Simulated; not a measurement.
**TiSi (model structure, started from the CsCl type, Pm-3m, No. 221, 2 atoms in the cell): properties by level of theory**

| level (code) | lattice parameter a (Å) | formation enthalpy (eV/atom) |
|---|---|---|
| PBE | 3.112 | -0.271 |
| PBEsol | ? | -0.353 |
| PBE-D3(BJ) | 3.064 | -0.364 |
| r²SCAN | ? | -0.231 |

Problem. Complete the blanks.

Solution. 
- PBEsol, lattice parameter a (Å): 3.079
- r²SCAN, lattice parameter a (Å): 3.098

The program's density-functional and Hartree–Fock values are scalar-relativistic unless marked +SOC, with PAW data made under PBE.

The crystal itself was run without spin with PBE, PBEsol, PBE-D3(BJ), r²SCAN; a magnetic state was not tried in these runs.

The computed numbers hold no vibrational or temperature effects.

A model structure was made by putting elements into a prototype or built by hand; it is no filed structure, need not be a known phase, and can be a saddle point held by its symmetry.
